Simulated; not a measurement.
Consider a 80-atom cell of (In,Ga)2O3 started in the bixbyite structure, site fractions In 0.625, Ga 0.375, short-range order +0.47 in the first shell of the mixed sites (0 is random, a negative value favours unlike neighbours), space group P1 at the end. Its start:

```
CELL_PARAMETERS angstrom
      9.96225     0.00588     0.00023
      0.00588     9.95916     0.00904
      0.00023     0.00904     9.96870
ATOMIC_POSITIONS crystal
  Ga 0.74633 0.24983 0.24933
  In 0.25011 0.75061 0.74269
  Ga 0.25684 0.25468 0.25258
  In 0.74619 0.74832 0.74659
  Ga 0.25685 0.74877 0.25621
  In 0.74786 0.24946 0.75063
  In 0.24814 0.25679 0.74764
  In 0.74552 0.74373 0.25009
  Ga 0.00461 0.25492 0.45752
  In 0.49502 0.74424 0.97816
  Ga 0.05184 0.49412 0.25249
  In 0.52249 0.00078 0.74988
  In 0.46511 0.50035 0.75041
  In 0.96910 0.00493 0.24823
  Ga 0.24560 0.03718 0.49068
  In 0.75362 0.52105 0.00799
  In 0.76017 0.46708 0.48809
  In 0.24779 0.97071 0.00882
  In 0.01068 0.73715 0.03638
  In 0.49578 0.25363 0.52215
  In 0.02867 0.00681 0.74228
  Ga 0.52193 0.50015 0.26006
  Ga 0.26068 0.46487 0.00971
  In 0.74012 0.97102 0.49162
  Ga 0.46086 0.00208 0.25546
  In 0.97745 0.49895 0.74426
  In 0.73574 0.03431 0.00972
  Ga 0.25674 0.53516 0.48800
  Ga 0.49777 0.25189 0.04619
  In 0.00687 0.75238 0.52137
  Ga 0.49236 0.75406 0.46336
  In 0.00365 0.25369 0.97791
  O  0.33921 0.61250 0.89513
  O  0.84086 0.13477 0.38960
  O  0.12741 0.34549 0.12947
  O  0.59572 0.84154 0.60955
  O  0.87827 0.16368 0.12643
  O  0.39090 0.65726 0.60196
  O  0.59217 0.15953 0.89430
  O  0.12029 0.65155 0.36878
  O  0.39017 0.34590 0.90276
  O  0.88564 0.84938 0.37630
  O  0.12216 0.12339 0.34402
  O  0.61933 0.60489 0.85240
  O  0.90275 0.38381 0.33476
  O  0.37531 0.88902 0.85280
  O  0.34229 0.39173 0.60234
  O  0.84638 0.87673 0.10699
  O  0.10712 0.16225 0.60045
  O  0.59990 0.63003 0.13070
  O  0.39122 0.38889 0.16633
  O  0.87549 0.89325 0.64774
  O  0.61321 0.35162 0.36496
  O  0.10605 0.84697 0.87864
  O  0.90164 0.34031 0.60696
  O  0.39279 0.84957 0.13682
  O  0.38115 0.14892 0.37440
  O  0.89215 0.64959 0.88106
  O  0.60667 0.11051 0.17525
  O  0.13184 0.60096 0.63400
  O  0.38145 0.61310 0.34363
  O  0.87494 0.10626 0.85277
  O  0.59882 0.88749 0.34237
  O  0.13061 0.40449 0.86247
  O  0.16755 0.38779 0.38749
  O  0.64737 0.87841 0.89201
  O  0.15661 0.89363 0.59801
  O  0.65730 0.35860 0.10699
  O  0.12634 0.87676 0.16777
  O  0.62065 0.39294 0.64710
  O  0.89717 0.59592 0.16503
  O  0.36730 0.10508 0.64060
  O  0.34793 0.12840 0.11676
  O  0.85223 0.62049 0.60343
  O  0.33853 0.88429 0.39246
  O  0.85288 0.37902 0.88537
  O  0.15235 0.12218 0.88835
  O  0.63767 0.62082 0.39705
  O  0.17589 0.60618 0.11813
  O  0.64585 0.12042 0.61084
```

The mixing enthalpy is taken against the end members in the bixbyite type (which need not be the stable form of Ga2O3), relaxed in the same cell and mesh.

Method: PBE (plane waves to 420 eV, PAW). No spin–orbit coupling; PBE gaps are too small against experiment. Its k-point mesh 2×2×2 shifted by 0.5, 0.5, 0.5, Fermi–Dirac width 0.01 eV.

```
end member  weight  volume per atom (Å³)  PBE gap (eV)
----------  ------  --------------------  ------------
In2O3        0.625                 13.62          0.94
Ga2O3        0.375                 10.39          2.26
```

Problem. Predict the alloy's volume, bond lengths, mixing enthalpy and gap.

Solution. 
| Item | Value |
|---|---|
| volume per atom | 12.38 Å³ |
| In–O bonds | 2.198 Å on average, from 2.101 to 2.303 (120) |
| Ga–O bonds | 2.065 Å on average, from 1.963 to 2.292 (71) |
| mixing enthalpy per site of the mixed sublattice | 89 meV |
| departure of the mean lattice parameter from Vegard's line | under 0.15 %, inside the noise of the relaxations |
| PBE gap over the mesh and listed points off it | 1.17 eV |
